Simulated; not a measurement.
# Element substitutions in HfN

Take HfN in the rock salt structure (space group Fm-3m, No. 225; a = 4.548 Å) as the base.

Each row replaces one element on all its sites; cell and atoms are relaxed.

The values are results of PBE, PAW, 420 eV (no SOC), not measurements.

Candidates:
(a) N → Br
(b) N → B
(c) N → I
(d) Hf → Zr

Base values:

| Property | Result |
|---|---|
| Volume per atom | 11.76 Å³ |

**Question.** Order them by volume per atom, highest first.

**Answer.** (c) N → I (26.32 Å³), (a) N → Br (21.85 Å³), (b) N → B (14.12 Å³), (d) Hf → Zr (12.13 Å³)

Swap products start from the parent's structure and symmetry; they can be hypothetical, and stability was not tested. No spin polarisation for HfBr (odd electron count), HfB (odd electron count), HfI (odd electron count) and ZrN (odd electron count).
